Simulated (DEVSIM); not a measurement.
Simulated with DEVSIM: 1D Poisson equation in equilibrium, Boltzmann statistics, complete ionisation; no quantum confinement or tunnelling. Metal contacts follow the ideal Schottky-Mott rule: no Fermi-level pinning, no interface dipoles.

Structure: Mo/ZrO2/n-Ge capacitor, at 300 K.

```tsv
layer (left to right)	material	thickness (nm)	Nd (cm⁻³)
1	ZrO2	25.0	-
2	Ge	4300	1.9e16
```

Metal gate on the left, work function 4.6 eV. Fixed charge at the semiconductor interface 4.5e11 cm⁻² (in units of +e); no interface traps.

Constants are typed, rounded textbook-type inputs, not results; the design itself was drawn at random and stands for no fabricated device. Values at 300 K; Nc and Nv go as T^1.5, mobilities as T to minus their exponent, the gap by Varshni's rule with the affinity fixed.

```tsv
parameter	ZrO2	Ge
gap (eV)	5.7	0.664
affinity (eV)	2.6	4
permittivity	25	16
Nc (cm⁻³)	-	1.04e19
Nv (cm⁻³)	-	6e18
Varshni α (eV/K)	-	0.000477
Varshni β (K)	-	235
```

One input was changed, with this effect: minimum of the low-frequency capacitance little changed (0.0892 μF/cm²); flat-band voltage 0.36 → 0.06 V; threshold voltage (band bending 2φF) -0.06 → -0.36 V; capacitance of the dielectric stack little changed (0.885 μF/cm²).

### Question
Which change was it?
A. ZrO2 thickness 0.025 → 0.021 μm
B. temperature 300 → 350 K
C. gate work function 4.6 → 4.3 eV
D. interface trap density 0 → 1e+12 cm^-2 eV^-1

### Answer
C, gate work function 4.6 → 4.3 eV
